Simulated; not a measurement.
Starting structure for the (010) surface of monoclinic HfO2 in its 1x1 cell (cut with top plane O, bottom plane O), relaxed from an ideal cut (the real face may reconstruct), outermost plane spacing 0.67 Å in the ideal cut (one of several cuts of this face), with 1 Hf a cell over the bulk's ratio.

```xyz
28
Lattice="5.1615 0.0000 0.0000 0.8983 5.2765 0.0000 0.0000 0.0000 28.5000" Properties=species:S:1:pos:R:3 pbc="T T T"
O      0.9316     3.4376     8.1445
Hf     1.6852     1.5387     8.8145
Hf     4.3746     3.7378     9.2615
O      5.1282     1.8389     9.9315
O      2.3395     0.1232    10.3035
O      2.7887     2.7614    10.3785
O      5.5774     4.4772    10.7505
Hf     3.9255     1.0995    11.4205
Hf     2.1343     4.1770    11.8675
O      0.4824     0.7994    12.5375
O      3.2712     2.5151    12.9095
O      3.7203     5.1534    12.9845
O      0.9316     3.4376    13.3565
Hf     1.6852     1.5387    14.0265
Hf     4.3746     3.7378    14.4735
O      5.1282     1.8389    15.1435
O      2.3395     0.1232    15.5155
O      2.7887     2.7614    15.5905
O      5.5774     4.4772    15.9625
Hf     3.9255     1.0995    16.6325
Hf     2.1343     4.1770    17.0795
O      0.4824     0.7994    17.7495
O      3.2712     2.5151    18.1215
O      3.7203     5.1534    18.1965
O      0.9316     3.4376    18.5685
Hf     1.6852     1.5387    19.2385
Hf     4.3746     3.7378    19.6855
O      5.1282     1.8389    20.3555
```

Method: PBE (plane waves to 420 eV, PAW).

Set-up: 28 atoms, Hf10O18, 12.2 Å thick at the start; mesh 5x5x1; 0.025 eV smearing; dipole correction on; all atoms relaxed; symmetry of the start imposed; no spin, no spin-orbit, no U.

Which atoms move most when this structure relaxes, how far, and what energy is gained?

the energy falls by 1.39 eV. Moves over a fifth of the largest (Å, atoms counted from 1):

```csv
atom,Δx,Δy,Δz
O1,-0.23,-0.21,-0.17
O28,0.23,0.21,0.17
Hf2,0.06,0.27,0.04
Hf27,-0.06,-0.27,-0.04
O5,0.05,-0.02,-0.19
O24,-0.05,0.02,0.19
O4,0.05,0.10,0.15
O25,-0.05,-0.10,-0.15
O6,-0.09,-0.05,0.07
O23,0.09,0.05,-0.07
Hf3,0.04,-0.10,-0.01
Hf26,-0.04,0.10,0.01
```

Path of the relaxation:

```json
[
 {"step": "1", "E − E_final (eV)": "1.388", "largest force component (eV/Å)": "2.816"},
 {"step": "3", "E − E_final (eV)": "0.150", "largest force component (eV/Å)": "0.507"},
 {"step": "5", "E − E_final (eV)": "0.085", "largest force component (eV/Å)": "0.374"},
 {"step": "7", "E − E_final (eV)": "0.026", "largest force component (eV/Å)": "0.219"},
 {"step": "8", "E − E_final (eV)": "0.011", "largest force component (eV/Å)": "0.074"},
 {"step": "10", "E − E_final (eV)": "0.002", "largest force component (eV/Å)": "0.079"},
 {"step": "11", "E − E_final (eV)": "0.001", "largest force component (eV/Å)": "0.031"},
 {"step": "15", "E − E_final (eV)": "0.000", "largest force component (eV/Å)": "0.014"}
]
```
